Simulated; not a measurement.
Defect: interstitial Cu in chalcopyrite CuInS2, charge state +1. All values below come from PBE, PAW (plane waves to 420 eV).

64-site cell at the relaxed PBE lattice, one k-point at (0.250, 0.250, 0.250), smearing 0.05 eV, spin-restricted, no finite-size correction. Energies are static. PBE gaps are too small, and in this host the defect's levels may merge with the bands. The charge state is imposed; whether it is stable for some Fermi level was not computed. Sites that were not tried may lie lower.

Barriers: single points on a 2×2×2 k-point mesh shifted by half a step at the bands' geometries.

A. a concerted move, in which Cu travels most; the atom moves 1.59 Å along (0.05, -0.19, 0.10) of the unit cell; the moving atom starts with neighbours Cu at 2.41; 2 S at 2.14 Å and ends with Cu at 2.45, Cu at 2.62; S at 2.17, S at 2.23, S at 2.79 Å; the start lies 0.041 eV above the lowest site run; saddle order not checked.
B. a concerted move, in which Cu travels most; the atom moves 2.02 Å along (0.12, 0.01, 0.17) of the unit cell; the moving atom starts with neighbours Cu at 2.42, Cu at 2.67; S at 2.16, S at 2.21 Å and ends with Cu at 2.45, Cu at 2.62; S at 2.17, S at 2.23, S at 2.79 Å; saddle order not checked.

**Question.** Put the candidates in order of forward barrier, lowest first, for PBE, PAW.

**Answer.** A (0.070 eV), B (0.15 eV)
